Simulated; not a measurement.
A computed series for hypothetical zinc blende BiB: thickness series

Consider BiB in the zinc blende structure (space group F-43m, No. 216; a = 5.457 Å; a hypothetical phase, not in the database extracts checked). Axes: x, y, z lie along the cube axes.

Free-standing slabs (2 atom(s) a layer) normal to [110] with 15 Å of vacuum; in-plane cell held at bulk.

All numbers come from PBEsol/PAW, scalar-relativistic without spin-orbit coupling, earlier PAW set.

**Question.** Only one of these keeps a band gap. Which?
A) 7 layers
B) 6 layers
C) 2 layers

**Answer.** C, 2 layers. Computed: 7 layers: zero; 6 layers: zero; 2 layers: 0.48 eV

Spin-orbit coupling, missing from the scalar runs, can matter with Bi. Whether these cells are dynamically stable was not tested. All final runs are without spin polarisation. A zero or small gap of BiB can be the functional's error rather than a property of the material.
